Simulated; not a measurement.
**hcp Ti (1 0 0) on germanium (0 0 1), 2 Ti added to 5 surface sites at each interface (film strained to the substrate, faces as cut)**

A periodic stack without vacuum, hcp Ti (1 0 0) on germanium (0 0 1), 2 Ti added to 5 surface sites at each interface (film strained to the substrate, faces as cut): substrate slab Ge60, film Ti52, surface cells [[0, -1], [5, 1]] and [[2, 0], [3, 3]], film strained by -2.0 and +3.2 %, faces Ge/Ge and Ti/Ti as cut.

The start was prepared with a machine-learned potential, and the result is one local minimum, with the in-plane cell held and forces under 0.04 eV/Å; the film can end far from its bulk form.

All values below come from PBE (plane waves to 420 eV, PAW). No spin–orbit coupling; the runs are not spin-polarised; PBE leaves bulk germanium without a gap at this lattice constant, whereas real germanium is a semiconductor. Its k-point mesh 5×2×1, Fermi–Dirac width 0.05 eV.

The interface area comes out as 82.9 Å². The period is 27.72 Å and the gaps between the outermost planes at the two interfaces comes out as -0.69 and -0.73 Å. The Ge–Ti contacts across the interfaces within 1.22 times the sum of covalent radii is 83, mean 2.81 Å and the slope of the mean potential energy in the substrate is -1.9 MV/cm × e.

```xyz
112
Lattice="5.7593 0.0009 -0.0939 8.6414 14.3983 0.1594 1.6706 1.3535 27.7328" Properties=species:S:1:pos:R:3 pbc="T T T"
Ge    13.7928    14.8074     0.8629
Ge     2.6496     3.5528     1.1787
Ge     7.0528     7.1920    -0.8411
Ge     7.5191     8.3864     1.3494
Ge    11.3781    10.7840     0.4839
Ge     2.5964     2.2996    -0.9860
Ge     5.2334     3.1699    -0.9181
Ge    10.3344     5.2383     0.5902
Ge     8.8954    10.3641     0.5509
Ge    12.2334    12.6797    -1.0547
Ge    10.8709    14.5510     3.8865
Ge     5.2102     3.0303     3.8877
Ge     7.9862     5.9568     3.7563
Ge     4.9981     8.7831     4.0730
Ge     8.0721    11.8086     3.9703
Ge     3.7777     1.6531     2.4140
Ge     6.4512     4.5269     2.3147
Ge     9.6156     7.2695     2.2988
Ge     6.5283    10.2293     2.7936
Ge     9.5066    13.0926     2.3260
Ge    13.8261    14.5161     6.8232
Ge     2.3115     2.9843     6.7649
Ge     5.1696     5.8624     6.7408
Ge     8.0038     8.7496     6.8297
Ge    10.9286    11.6572     6.8224
Ge     0.8878     1.5477     5.3269
Ge     3.6864     4.4534     5.2828
Ge     6.5963     7.3480     5.3354
Ge     9.3927    10.2643     5.4329
Ge    12.3345    13.1333     5.3600
Ge    11.0132    14.4895     9.8132
Ge     5.1972     2.9652     9.5665
Ge     8.1205     5.7919     9.6132
Ge    10.9478     8.6751     9.6491
Ge     8.0884    11.5587     9.7137
Ge     3.7669     1.5241     8.1530
Ge     6.6357     4.4082     8.1430
Ge     9.5143     7.2734     8.1647
Ge     6.5939    10.1553     8.3099
Ge     9.5317    13.0708     8.3436
Ge    14.0011    14.4523    12.5750
Ge     2.3335     2.9296    12.6399
Ge     5.4189     5.5645    12.5930
Ge     8.0815     8.6131    12.4993
Ge    10.8861    11.6424    12.5989
Ge     6.6782     1.5839    10.9739
Ge     3.8102     4.3142    11.1388
Ge     6.6446     7.1568    11.0881
Ge     9.5266    10.1112    11.1344
Ge    12.5123    12.9680    11.1760
Ge     9.8858    16.2305    16.1405
Ge     4.3219     1.7091    15.9844
Ge     8.5811     5.9260    15.6735
Ge    10.9051     8.6495    15.3713
Ge     7.3440    11.6507    16.0878
Ge     3.4739     0.9705    13.7435
Ge     6.8249     4.2070    14.3488
Ge     9.7270     7.1212    13.7695
Ge     6.6720    10.2300    14.0214
Ge    10.1265    13.6109    14.1194
Ti     6.8288     4.3336    16.9906
Ti     4.0537     4.1175    17.0775
Ti     9.5312     9.4365    17.4841
Ti     6.6743     9.3653    17.5282
Ti    11.5670    13.9053    16.3732
Ti     8.8153    13.8673    16.6008
Ti     5.2026     6.8831    17.6559
Ti     8.1209     6.9989    18.0715
Ti     8.4315    11.8325    18.4819
Ti    11.2509    11.8024    18.1880
Ti     2.6041     1.9093    18.1984
Ti     5.5347     2.0150    18.2518
Ti     5.4374     4.5639    19.4532
Ti     8.2970     4.4052    19.4527
Ti     8.2112     9.3212    19.8906
Ti    11.1239     9.1580    19.7382
Ti     9.8968    14.0529    19.3584
Ti    12.7744    14.0497    19.3196
Ti     9.6887     6.8181    20.5078
Ti     6.8667     6.8353    20.5664
Ti    12.6911    11.6643    20.8110
Ti     9.8399    11.6135    20.8408
Ti     6.8842     2.0226    20.6683
Ti     4.0072     2.0170    20.6776
Ti     9.7291     4.4578    22.0415
Ti     6.8624     4.4762    22.0868
Ti    12.6064     9.0948    22.1771
Ti     9.7392     9.1505    22.2233
Ti    14.2550    13.9487    21.7869
Ti    11.3132    14.0099    21.8169
Ti     8.4102     6.7848    23.2325
Ti    11.2245     6.8198    23.0783
Ti    11.2668    11.4694    23.2835
Ti    14.2436    11.5083    23.3539
Ti     5.2806     2.0278    23.1873
Ti     8.1178     2.0172    23.1828
Ti     8.3587     4.3660    24.5642
Ti     5.4947     4.4639    24.5118
Ti    10.2674     9.1207    24.7954
Ti     7.2896     9.5073    24.8503
Ti    12.7940    13.8358    24.1593
Ti    10.0084    13.9295    24.6440
Ti     6.9523     6.9155    25.7311
Ti     9.9611     6.3052    26.1159
Ti     8.9866    11.2358    26.3073
Ti    11.8525    11.7596    25.8950
Ti     3.5587     1.5080    25.6055
Ti     6.5533     2.0120    25.8759
Ti     2.2646     8.4454    15.4668
Ti    10.2614    11.3785    15.5792
Ti    11.6273     9.2238    27.3062
Ti    10.9428    14.0883    27.4616
```
